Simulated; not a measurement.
Li2O (Fm-3m), PBEsol, rigid bands run with an electronic-structure code: band gap 4.88 eV, N_c = 2.93e19 cm⁻³ and N_v = 4.50e20 cm⁻³ at 300 K, conductivity masses of 0.515 mₑ (electrons) and 2.13 mₑ (holes). Take k_BT = 0.02585 eV.

**Question.** What thermal injection velocity √(2k_BT/πm) limits a ballistic channel?

**Answer.** 7.50e6 cm/s for electrons and 3.69e6 cm/s for holes, a ratio of √(m_h/m_e) = 2.03, for dilute carriers.

**Question.** Find the intrinsic carrier density and the intrinsic Fermi level.

**Answer.** n_i = √(N_c N_v) exp(−E_g/2k_BT) = 1.15e20 × exp(−94.38) = 1.2e-21 cm⁻³. The level lies (k_BT/2) ln(N_v/N_c) = 35 meV from mid-gap (positive towards the conduction band). Each 0.1 eV added to the gap lowers n_i by a factor of 6.9.

**Question.** A film of it is 2 nm thick. Estimate the confinement energies in an infinite well.

**Answer.** ħ²π²/(2m t²) = 0.376 eV·nm²/(m/mₑ × t²) gives 183 meV for electrons and 44.1 meV for holes, so the gap would widen to about 5.11 eV. Finite barriers and nonparabolic bands lower this, and with several valleys or bands the heaviest mass along the normal sets the lowest level, not this average.

Rigid, parabolic bands with the computed gap; masses take one relaxation time for all states. Spin-orbit coupling is left out.
